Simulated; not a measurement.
Take Bi in the A7 type structure (space group R-3m, No. 166; a = 4.533 Å, c = 11.654 Å (hexagonal axes)) as the base.

The values are results of PBE-D3(BJ) (PAW, without spin-orbit coupling), not measurements.

Before the change:

* **c/a ratio**: 2.571
* **Shortest interatomic distance**: 3.091 Å
* **Band gap**: zero

One thing is altered: Sb takes the place of Bi on all its sites, then cell and atoms are relaxed.

### Question
How does this affect the c/a ratio?

### Answer
The c/a ratio drops by 0.0165 to 2.554.

### Question
What happens to the shortest interatomic distance?

### Answer
The shortest interatomic distance shrinks by 0.159 Å to 2.932 Å.

### Question
Estimate the effect on the band gap.

### Answer
The band gap is still zero.

With Bi and Sb present, leaving out spin-orbit coupling can change the band edges. No phonon test of stability was made.
